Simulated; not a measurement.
Start from NaCl in the rock salt structure (space group Fm-3m, No. 225; a = 5.696 Å). Axes: x, y, z lie along the cube axes.

All numbers come from plane-wave PAW DFT at the PBE level (unnamed code 420 eV), scalar-relativistic without spin-orbit coupling.

Before the change:

| Property | Value |
|---|---|
| Smallest direct gap | 5.00 eV |
| Band gap | 5.00 eV |

One thing is altered: a free-standing slab of 1 layer (2 atoms, 2 a layer) is cut normal to the z axis, with 15 Å of vacuum and the in-plane cell held at bulk; forces were under the threshold from the start, so the atoms kept their bulk positions.

Problem. Estimate the effect on the smallest direct gap.

Solution. The smallest direct gap decreases by 0.17 eV (5.00 eV → 4.83 eV).

Problem. How does this affect the band gap?

Solution. The band gap drops by 0.284 eV (5.00 eV → 4.71 eV).

Problem. Estimate the effect on the gap character.

Solution. The gap character comes out as indirect, M → Γ.

Gaps are Kohn–Sham eigenvalue differences; semilocal functionals usually give less than the measured gap. No phonon test of stability was made. Labels are those of the standard path for the cell's own space group.
